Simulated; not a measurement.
Gap of zinc blende MgSe, (110) cell, strained to MgS (MgSe held in this type, which need not be the stable form; held in plane at the lattice of MgS), on one geometry relaxed at PBE.

Methods: r2SCAN (plane waves to 500 eV, PAW); HSE06 (plane waves to 420 eV, PAW). Geometries and values that name no level are of the first. Scalar-relativistic, without spin–orbit coupling. Its k-point mesh 8×6×7, Fermi–Dirac width 0.01 eV. HSE06 ran on meshes of its own (5×4×5); its edges and gaps are taken over the mesh and over extra points off it, mostly where PBE has its edges.

```csv
level,gap (eV)
r2SCAN,[?]
HSE06,3.32
```

Q: Fill in the missing entries.

A: 
- r2SCAN, gap (eV): 3.03
